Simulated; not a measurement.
## Short convergence ladders for C (AB-stacked bilayer graphene with vacuum along c; P-3m1, 4 atoms in the cell)

```
C
1.0
    2.46360     0.00000     0.00000
   -1.23180     2.13354     0.00000
    0.00000     0.00000    24.20636
C
4
Direct
  0.00000   0.00000   0.57047
  0.00000   0.00000   0.42953
  0.33333   0.66667   0.42952
  0.66667   0.33333   0.57048
```

Base method: LDA (PW92), default PAW files made with PBE (plane waves).

Base settings: basis.ecutwfc = 420 eV; kpoints.mp_grid.grid = 11 11 1; hamiltonian.xc = lda; hamiltonian.pseudopotentials = {kind: paw} (the program's default PAW files); scf.occupations.method = gaussian; scf.occupations.width = 0.1 eV.

The count of work is k-points × plane waves × bands × iterations; it is no time. Core times come from one kind of shared machine, to one figure; runs under 30 s give none.

**The force threshold of a relaxation**

On C (P3m1, 4 atoms in the cell): one atom moved by 0.15 angstrom.

In this ladder: relax = atoms.

The mesh stays at the base's, so the ladder's end is converged at best in this setting alone.

Only quantities that move along the ladder and can be compared are tabulated.

| relax.f_tol | free energy less the last step's (meV/atom) | largest force left (eV/Å) | relaxation steps |
|---|---|---|---|
| 0.2 eV/Å | 0.09 | 0.0227 | 3 |
| 0.1 eV/Å | 0.09 | 0.0227 | 3 |
| 0.05 eV/Å | 0.09 | 0.0227 | 4 |
| 0.03 eV/Å | 0.00 | 0.0018 | 7 |
| 0.02 eV/Å | 0.02 | 0.0066 | 4 |
| 0.01 eV/Å | 0.00 | 0.0070 | 5 |
| 0.005 eV/Å | 0.00 | 0.0015 | 5 |
| 0.002 eV/Å | 0.00 | 0.0016 | 6 |
| 0.001 eV/Å | 0.00 | 0.0005 | 7 |

Coarsest relax.f_tol that holds the largest force left within 0.01 eV/Å of the last step, with all finer ones: 0.03 eV/Å; the step before is off by 0.022 eV/Å.

Coarsest relax.f_tol that holds the free energy within 0.05 meV/atom of the last step, with all finer ones: 0.03 eV/Å; the step before is off by 0.09 meV/atom.

**The size of the supercell around a displaced atom**

On C (P-3m1, 8 atoms in the cell), and larger cells.

Steps: 2 x 1 x 1 supercell, one C atom moved by 0.02 angstrom along z; 2 x 2 x 1 supercell, one C atom moved by 0.02 angstrom along z; then the same in 2 x 2 x 2, 3 x 2 x 2 and 3 x 3 x 2 supercells, with the in-plane mesh thinned in proportion. From 32 atoms on, the cell is also doubled along c, which only adds a second bilayer beyond the vacuum; the step from 16 to 32 atoms thus leaves the in-plane size as it was.

Only quantities that move along the ladder and can be compared are tabulated.

| atoms | largest change of a force by the displacement (eV/Å) | count of work / last | core time / last (rough) |
|---|---|---|---|
| 8 | 0.3219 | 0.080 | – |
| 16 | 0.3045 | 0.067 | – |
| 32 | 0.3046 | 0.27 | 0.2 |
| 48 | 0.3040 | 1.2 | 1 |
| 72 | 0.3032 | 1.0 | 1 |

Smallest size that holds the largest change of a force by the displacement within 0.005 eV/Å of the last step, with all finer ones: 16, at 0.067 of the last step's count of work; the step before is off by 0.019 eV/Å.

On the base run: the starting cell comes from a database of computed structures (which also holds hypothetical and non-ambient phases and stackings), without a prior relaxation at this level. Its lattice was rescaled by up to half a per cent.

Left out of this page: 1 run of the series stopped by limits of time or memory.

Keys are those of the program.
